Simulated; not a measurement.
Band-edge transport in semiconductors and insulators: MgSe (P6_3mc) under several functionals (unnamed code with spin-orbit coupling). The PBE cell:

```
CELL_PARAMETERS angstrom
      4.25690     0.00000     0.00000
     -2.12845     3.68659     0.00000
      0.00000     0.00000     6.86505
ATOMIC_POSITIONS crystal
  Mg 0.66667 0.33333 0.49805
  Mg 0.33333 0.66667 0.99805
  Se 0.66667 0.33333 0.87695
  Se 0.33333 0.66667 0.37695
```

```
Functional  cell relaxed with  volume (Å³/atom)  band gap  electron conductivity mass  hole conductivity mass  Seebeck coefficient, n-type 1e19 cm⁻³
----------  -----------------  ----------------  --------  --------------------------  ----------------------  -------------------------------------
PBE                       PBE             26.93   2.45 eV                     0.20 mₑ                 1.46 mₑ                              -115 μV/K
PBEsol                 PBEsol             26.16   2.42 eV                    0.195 mₑ                 1.26 mₑ                              -112 μV/K
r2SCAN                 r2SCAN             26.30         …                           …                       …                                      …
```

**Question.** Given the cheaper levels, estimate the r2SCAN row.

**Answer.** 
- r2SCAN, band gap: 3.25 eV
- r2SCAN, electron conductivity mass: 0.22 mₑ
- r2SCAN, hole conductivity mass: 1.46 mₑ
- r2SCAN, Seebeck coefficient, n-type 1e19 cm⁻³: -125 μV/K

For the band gap, PBE gives 2.45 eV and r2SCAN 3.25 eV: PBE lies 25 % below.

The PBE and r2SCAN rows stand on cells whose volumes differ by 2.4 %, so the difference holds the effect of the cell as well as that of the functional.

Masses are for dilute carriers at 300 K, harmonic means over directions unless an axis is named. Seebeck coefficients are for the stated density at 300 K, with one relaxation time for all states and whether or not that doping can be reached.

MgSe (P6_3mc) is not the form stable at room temperature and pressure; it is a metastable, high-pressure, high- or low-temperature or hypothetical form.
